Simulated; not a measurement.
## W on the 1x1 (0001) surface of hcp Co, ferromagnetic, one in a 2x2 cell, started at the site 'bridge Co-Co (span 2.5 Å)'

Computed with PBE (plane waves to 420 eV, PAW).

Model: 17-atom slab, 6.0 Å thick at the start under the adsorbate (thin: gaps and levels are the slab's own), 7x7x1 mesh, Fermi-Dirac 0.1 eV, dipole correction, 8 atoms held, the rest relaxed; held to the start's symmetry, so lower structures may exist; spin-polarised, no spin-orbit, no U, no dispersion correction. At the end it sits in a threefold hollow, bonded to 3 Co (the next Co are at 3.24 Å). In PBE it is, or lies within 0.03 eV of, the lowest of the starts that converged.

```yaml
adsorption energy against an atom of bcc W: 2.92 eV
work_function_of_the_top_face: 3.07 eV
change_of_the_work_function: -1.91 eV
change_of_the_step_from_the_bottom_to_the_top_vacuum_level_against_the_clean_slab: -1.89 eV
energy_released_by_relaxation (from a start with W well above its final height, so not the difference between bridge and hollow): 3.05 eV
height of the binding atom over the mean of the host atoms within 0.3 Å of the top one: 1.573 Å
magnetic_moment_of_the_cell: 23.30 μB
nearest_host_atoms_of_the_binding_atom: Co at 2.20 Å, Co at 2.20 Å, Co at 2.20 Å
largest_move_of_a_host_atom: 0.11 Å
note: in the relaxation the adsorbate left its starting site by 0.7 Å
cost: roughly 40 core-minutes
```

A negative adsorption energy means that the adsorbate is more stable on the surface than in its reference.
